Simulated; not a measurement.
**CeSiI (P-3m1, No. 164; start mp-29535)**

Calculation: LDA (plane waves, PAW).

Settings: plane-wave cutoff 520 eV, 18×18×6 k mesh (along the axes of the cell as run), Fermi–Dirac smearing 0.05 eV, spin-polarised start, scalar-relativistic PAW data made under PBE.

Cell (relaxed with PBE-D3(BJ)):

```
CELL_PARAMETERS angstrom
      4.09456     0.00000     0.00000
     -2.04728     3.54600     0.00000
      0.00000     0.00000    11.48076
ATOMIC_POSITIONS crystal
  Ce 0.00000 0.00000 0.83204
  Ce 0.00000 0.00000 0.16796
  Si 0.33333 0.66667 0.99592
  Si 0.66667 0.33333 0.00408
  I  0.33333 0.66667 0.35558
  I  0.66667 0.33333 0.64442
```

For CeSiI (P-3m1, No. 164; start mp-29535), the magnetic moment (largest site, within a sphere) is 0.51 μB.

Note: the magnetic order (ferromagnetic) was assumed, not searched for or taken from measurement; the 4f shell is treated without U or exact exchange, so its levels and filling can be wrong; cell and atoms aren't relaxed at this level (largest force 0.23 eV/Å, pressure -1.9 GPa).

Moments are spin moments.

Spin–orbit coupling is not included.

Computed values are for the static lattice.

Computing time: roughly 13 core-minutes.

A start named mp-… is a Materials Project structure, which can be a computed phase never made.
